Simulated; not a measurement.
Consider TlBr in the zinc blende structure (space group F-43m, No. 216; a = 7.3107 Å; a hypothetical phase, not in the database extracts checked).

The other end (x = 1) is CoBr in the zinc blende structure (space group F-43m, No. 216; ferromagnetic; a hypothetical phase, not in the database extracts checked): 20.07 Å³/atom, gap zero; this end may not be an ambient phase.

All numbers come from an electronic-structure code, PBEsol, PAW, cutoff 420 eV, no spin-orbit coupling, earlier PAW set.

Base values:

```
Item                  Result
-------------------  -------
Largest site moment  0.00 μB
```

It is then changed as follows: a fraction x = 0.75 of the Tl sites is given to Co, ordered in a cell of 8 atoms (starting symmetry P-4m2) and fully relaxed.

Starting cell:

```xyz
8
Lattice="0.0000 -3.0096 -3.0096 0.0000 -3.0096 3.0096 -12.0385 0.0000 0.0000" Properties=species:S:1:pos:R:3 pbc="T T T"
Br    -7.5241    -1.5048    -1.5048
Br    -4.5144    -4.5144    -1.5048
Br    -1.5048    -1.5048    -1.5048
Br   -10.5337    -1.5048     1.5048
Co     0.0000     0.0000     0.0000
Tl    -9.0289    -3.0096     0.0000
Co    -6.0193    -3.0096    -3.0096
Co    -3.0096    -3.0096     0.0000
```

Question: Estimate the effect on the deviation of the volume from the linear, mixing energy, largest site moment and mean first-shell distances.

Answer: The deviation of the volume from the linear (Vegard-type) interpolation amounts to -9.7 %; the mixing energy comes out as +0.01 eV/atom (to 0.01 eV only: unlike meshes or grids) (against an end that may be hypothetical); the largest site moment goes from zero to 1.90 μB; the mean first-shell distances amounts to Tl–Br 3.273 Å (end compound 3.166 Å), Co–Br 2.353 Å (end compound 2.353 Å).

Each cell is one ordered arrangement of few atoms, which overstates ordering effects compared with a random alloy. With Tl present, leaving out spin-orbit coupling can change the band edges. Whether these cells are dynamically stable was not tested. No Hubbard U is applied and the magnetic state is the run's own (TlCo3Br4 ferromagnetic; CoBr ferromagnetic); small cells can't hold the antiferromagnetic order that many such compounds have, so gaps and moments can be off. Under x(Co) = 0.75, 8 atoms, P-4m2 the cell changed shape strongly: it shrank in the plane and stretched along the long axis from 12.04 to 13.71 Å, while Tl and Co each kept four Br neighbours as in zinc blende.
